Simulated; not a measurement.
The reference is KNbO3 in the cubic perovskite structure (space group Pm-3m, No. 221; a = 3.996 Å). Axes: x, y, z lie along the cube axes.

Method: r2SCAN, PAW, cutoff 500 eV, scalar-relativistic without spin-orbit coupling.

Before the change:

- Band gap: 1.95 eV

Perturbation: uniaxial strain ε_yy = −3.49 %, all other strain components held at zero; the atoms relax in the strained cell.

Task: How does this affect the energy relative to the base?

Result: The energy increases by 23 meV/atom.

Task: What happens to the band gap?

Result: The band gap rises by 0.02 eV, from 1.95 eV to 1.97 eV.

Task: What happens to the stress?

Result: The stress (xx, yy, zz, yz, xz, xy; compression positive) is (3.09, 17.83, 3.09, 0.00, 0.00, 0.00) GPa.

No phonon test of stability was made. Many cubic perovskites are stable only at high temperature; tilts and polar distortions were not tested. This is not the structure that KNbO3 has at room temperature and ambient pressure.
